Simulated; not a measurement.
# BP, element substitutions

Start from BP in the zinc blende structure (space group F-43m, No. 216).

```
CELL_PARAMETERS angstrom
      0.00000     2.26828     2.26828
      2.26828     0.00000     2.26828
      2.26828     2.26828     0.00000
ATOMIC_POSITIONS crystal
  P  0.75000 0.75000 0.75000
  B  0.00000 0.00000 0.00000
```

Each row replaces one element on all its sites; cell and atoms are relaxed.

All numbers come from DFT with r2SCAN, PAW potentials and a 500 eV plane-wave cutoff, no SOC.

```tsv
variant	band gap	density
base	1.41 eV	2.97 g/cm³
B → In	1.03 eV	4.70 g/cm³
B → Ag	zero	5.29 g/cm³
B → Hg	zero	7.77 g/cm³
```

Whether these cells are dynamically stable was not tested. As relaxed here, AgP and HgP are hypothetical phases, not in the database extracts checked. The final runs are not spin-polarised. An odd electron count without spin: HgP.
